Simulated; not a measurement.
AlP under load (space group R3m), PBE with spin-orbit coupling, rigid bands. Condition of this run: biaxial stress in (111) of -1.4 GPa (compression positive) (the target of the relaxation). Band gap 1.54 eV, N_c = 1.77e19 cm⁻³ and N_v = 2.32e19 cm⁻³ at 300 K, conductivity masses of 0.345 mₑ (electrons) and 0.570 mₑ (holes). Take k_BT = 0.02585 eV.

A film of it is 8 nm thick. Estimate the confinement energies in an infinite well.

ħ²π²/(2m t²) = 0.376 eV·nm²/(m/mₑ × t²) gives 17.0 meV for electrons and 10.3 meV for holes, so the gap would widen to about 1.57 eV. Finite barriers and nonparabolic bands lower this, and with several valleys or bands the heaviest mass along the normal sets the lowest level, not this average.

What built-in voltage has an abrupt junction with N_A = 1e16 and N_D = 1e18 cm⁻³, all dopants ionised?

V_bi = E_g/e − (k_BT/e) ln(N_c N_v/(N_A N_D)) = 1.54 − 0.02585 × 10.62 = 1.27 V, for the computed gap.

Find the intrinsic carrier density and the intrinsic Fermi level.

n_i = √(N_c N_v) exp(−E_g/2k_BT) = 2.3e6 cm⁻³. The level lies (k_BT/2) ln(N_v/N_c) = a few meV above mid-gap, towards the conduction band. Each 0.1 eV added to the gap lowers n_i by a factor of 6.9.

Rigid bands with the computed gap; masses take one relaxation time for all states. Geometry: cell and atoms relaxed with PBEsol.
